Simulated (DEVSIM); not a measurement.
Device: Cr/Ta2O5/p-Si capacitor, at 300 K.

```tsv
layer (left to right)	material	thickness (nm)	Na (cm⁻³)
1	Ta2O5	3.10	-
2	Si	6400	8.1e15
```

Metal gate on the left, work function 4.5 eV. Fixed charge at the semiconductor interface 8.2e10 cm⁻² (in units of +e); interface traps 1.4e12 cm⁻² eV⁻¹, uniform in energy, neutral level at 0.3 of the gap above the valence band.

This is a model device: material constants are rounded textbook-type values typed into the input, and sizes, dopings and lifetimes were drawn at random. Values at 300 K.

```tsv
parameter	Ta2O5	Si
gap (eV)	4.4	1.124
affinity (eV)	3.3	4.05
permittivity	24	11.7
Nc (cm⁻³)	-	2.86e19
Nv (cm⁻³)	-	3.1e19
```

Model (solved in DEVSIM): 1D Poisson equation in equilibrium, Boltzmann statistics, complete ionisation; no quantum confinement or tunnelling. Metal contacts follow the ideal Schottky-Mott rule: no Fermi-level pinning, no interface dipoles.

Task: Tabulate band edges, carrier densities and field at 0.0 V on the gate.

Result: Energies count from the Fermi level of the right contact; mesh points crowd at the junctions.

```json
[
 {"x (μm)": "0.000", "Ec (eV)": "1.200", "Ev (eV)": "-3.200", "n (cm⁻³)": "< 1e2", "p (cm⁻³)": "< 1e2", "field (V/cm)": "44000"},
 {"x (μm)": "0.001003", "Ec (eV)": "1.204", "Ev (eV)": "-3.196", "n (cm⁻³)": "< 1e2", "p (cm⁻³)": "< 1e2", "field (V/cm)": "44000"},
 {"x (μm)": "0.002191", "Ec (eV)": "1.210", "Ev (eV)": "-3.190", "n (cm⁻³)": "< 1e2", "p (cm⁻³)": "< 1e2", "field (V/cm)": "44000"},
 {"x (μm)": "0.003181", "Ec (eV)": "0.464", "Ev (eV)": "-0.660", "n (cm⁻³)": "4.6e11", "p (cm⁻³)": "2.5e8", "field (V/cm)": "32000"},
 {"x (μm)": "0.005490", "Ec (eV)": "0.471", "Ev (eV)": "-0.653", "n (cm⁻³)": "3.4e11", "p (cm⁻³)": "3.4e8", "field (V/cm)": "32000"},
 {"x (μm)": "0.009681", "Ec (eV)": "0.485", "Ev (eV)": "-0.639", "n (cm⁻³)": "2.1e11", "p (cm⁻³)": "5.7e8", "field (V/cm)": "32000"},
 {"x (μm)": "0.01940", "Ec (eV)": "0.515", "Ev (eV)": "-0.609", "n (cm⁻³)": "6.4e10", "p (cm⁻³)": "1.8e9", "field (V/cm)": "30000"},
 {"x (μm)": "0.05186", "Ec (eV)": "0.607", "Ev (eV)": "-0.517", "n (cm⁻³)": "1.8e9", "p (cm⁻³)": "6.4e10", "field (V/cm)": "26000"},
 {"x (μm)": "0.1108", "Ec (eV)": "0.741", "Ev (eV)": "-0.383", "n (cm⁻³)": "1.0e7", "p (cm⁻³)": "1.1e13", "field (V/cm)": "19000"},
 {"x (μm)": "0.2392", "Ec (eV)": "0.886", "Ev (eV)": "-0.238", "n (cm⁻³)": "37000", "p (cm⁻³)": "3.2e15", "field (V/cm)": "4600"},
 {"x (μm)": "0.5372", "Ec (eV)": "0.911", "Ev (eV)": "-0.213", "n (cm⁻³)": "14000", "p (cm⁻³)": "8.1e15", "field (V/cm)": "≈ 0"},
 {"x (μm)": "1.532", "Ec (eV)": "0.911", "Ev (eV)": "-0.213", "n (cm⁻³)": "14000", "p (cm⁻³)": "8.1e15", "field (V/cm)": "≈ 0"},
 {"x (μm)": "3.310", "Ec (eV)": "0.911", "Ev (eV)": "-0.213", "n (cm⁻³)": "14000", "p (cm⁻³)": "8.1e15", "field (V/cm)": "≈ 0"},
 {"x (μm)": "4.985", "Ec (eV)": "0.911", "Ev (eV)": "-0.213", "n (cm⁻³)": "14000", "p (cm⁻³)": "8.1e15", "field (V/cm)": "≈ 0"},
 {"x (μm)": "5.908", "Ec (eV)": "0.911", "Ev (eV)": "-0.213", "n (cm⁻³)": "14000", "p (cm⁻³)": "8.1e15", "field (V/cm)": "≈ 0"},
 {"x (μm)": "6.184", "Ec (eV)": "0.911", "Ev (eV)": "-0.213", "n (cm⁻³)": "14000", "p (cm⁻³)": "8.1e15", "field (V/cm)": "≈ 0"},
 {"x (μm)": "6.303", "Ec (eV)": "0.911", "Ev (eV)": "-0.213", "n (cm⁻³)": "14000", "p (cm⁻³)": "8.1e15", "field (V/cm)": "≈ 0"},
 {"x (μm)": "6.358", "Ec (eV)": "0.911", "Ev (eV)": "-0.213", "n (cm⁻³)": "14000", "p (cm⁻³)": "8.1e15", "field (V/cm)": "≈ 0"},
 {"x (μm)": "6.388", "Ec (eV)": "0.911", "Ev (eV)": "-0.213", "n (cm⁻³)": "14000", "p (cm⁻³)": "8.1e15", "field (V/cm)": "≈ 0"},
 {"x (μm)": "6.397", "Ec (eV)": "0.911", "Ev (eV)": "-0.213", "n (cm⁻³)": "14000", "p (cm⁻³)": "8.1e15", "field (V/cm)": "≈ 0"},
 {"x (μm)": "6.401", "Ec (eV)": "0.911", "Ev (eV)": "-0.213", "n (cm⁻³)": "14000", "p (cm⁻³)": "8.1e15", "field (V/cm)": "≈ 0"},
 {"x (μm)": "6.403", "Ec (eV)": "0.911", "Ev (eV)": "-0.213", "n (cm⁻³)": "14000", "p (cm⁻³)": "8.1e15", "field (V/cm)": "≈ 0"}
]
```
